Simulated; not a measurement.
Start of a relaxation of a (6,0) antimony nanotube:

```
CELL_PARAMETERS angstrom
     21.00000     0.00000     0.00000
      0.00000    21.00000     0.00000
      0.00000     0.00000     7.13605
ATOMIC_POSITIONS crystal
  Sb 0.64830 0.50000 0.66667
  Sb 0.69606 0.61320 0.83333
  Sb 0.72640 0.50000 0.33333
  Sb 0.57415 0.62843 0.66667
  Sb 0.50000 0.72640 0.83333
  Sb 0.62843 0.57415 0.16667
  Sb 0.61320 0.69606 0.33333
  Sb 0.42585 0.62843 0.66667
  Sb 0.30394 0.61320 0.83333
  Sb 0.50000 0.64830 0.16667
  Sb 0.38680 0.69606 0.33333
  Sb 0.35170 0.50000 0.66667
  Sb 0.30394 0.38680 0.83333
  Sb 0.37157 0.57415 0.16667
  Sb 0.27360 0.50000 0.33333
  Sb 0.42585 0.37157 0.66667
  Sb 0.50000 0.27360 0.83333
  Sb 0.37157 0.42585 0.16667
  Sb 0.38680 0.30394 0.33333
  Sb 0.57415 0.37157 0.66667
  Sb 0.69606 0.38680 0.83333
  Sb 0.50000 0.35170 0.16667
  Sb 0.61320 0.30394 0.33333
  Sb 0.62843 0.42585 0.16667
```

All values below come from PBE (plane waves to 420 eV, PAW). Mesh 1×1×6. No spin polarisation. Isolated but for its images some 11 Å away. A hypothetical model, rolled from the flat sheet. Values not marked SOC lack spin–orbit coupling. Fermi–Dirac width 0.02 eV. Atoms and the period are free.

**Question.** What does it relax into, and how much energy is released?

**Answer.** It stays a (6,0) tube, somewhat wider and slightly shorter in period. Forces can't break the symmetry of the start, so distortions that lower it are untested. The free energy falls by 1.624 eV a period.

```
CELL_PARAMETERS angstrom
     21.00000     0.00000     0.00000
      0.00000    21.00000     0.00000
      0.00000     0.00000     7.10884
ATOMIC_POSITIONS crystal
  Sb 0.66198 0.50000 0.66711
  Sb 0.70752 0.61981 0.83289
  Sb 0.73963 0.50000 0.33288
  Sb 0.58099 0.64028 0.66711
  Sb 0.50000 0.73963 0.83288
  Sb 0.64028 0.58099 0.16711
  Sb 0.61981 0.70752 0.33289
  Sb 0.41901 0.64028 0.66711
  Sb 0.29248 0.61981 0.83289
  Sb 0.50000 0.66198 0.16711
  Sb 0.38019 0.70752 0.33289
  Sb 0.33802 0.50000 0.66711
  Sb 0.29248 0.38019 0.83289
  Sb 0.35972 0.58099 0.16711
  Sb 0.26037 0.50000 0.33288
  Sb 0.41901 0.35972 0.66711
  Sb 0.50000 0.26037 0.83288
  Sb 0.35972 0.41901 0.16711
  Sb 0.38019 0.29248 0.33289
  Sb 0.58099 0.35972 0.66711
  Sb 0.70752 0.38019 0.83289
  Sb 0.50000 0.33802 0.16711
  Sb 0.61981 0.29248 0.33289
  Sb 0.64028 0.41901 0.16711
```
